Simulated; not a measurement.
## A computed series for AlB2: pressure series

The reference is AlB2 (space group P6/mmm, No. 191; a = 2.998 Å, c = 3.264 Å).

Cell and atoms are relaxed at each pressure.

All numbers come from PBEsol (PAW, no spin-orbit coupling).

| change | lattice parameter a | c/a ratio |
|---|---|---|
| base | 2.998 Å | 1.089 |
| pressure −2 GPa | 3.007 Å | 1.091 |
| pressure −1 GPa | ___ | 1.090 |
| pressure 0.3 GPa | 2.997 Å | 1.088 |
| pressure 0.7 GPa | 2.995 Å | 1.088 |
| pressure 1.5 GPa | ___ | 1.087 |
| pressure 3 GPa | 2.986 Å | ___ |
| pressure 5 GPa | 2.977 Å | 1.083 |
| pressure 7.5 GPa | 2.968 Å | 1.081 |
| pressure 10 GPa | 2.958 Å | 1.078 |

**Question.** What belongs in the blanks?

**Answer.** 
- pressure −1 GPa, lattice parameter a: 3.002 Å
- pressure 1.5 GPa, lattice parameter a: 2.992 Å
- pressure 3 GPa, c/a ratio: 1.085

Load acts through the strain it causes; cell and atoms are relaxed under it. Stability against distortions was not tested. No other phases were tried under pressure. All final runs are without spin polarisation. An odd electron count without spin: AlB2.
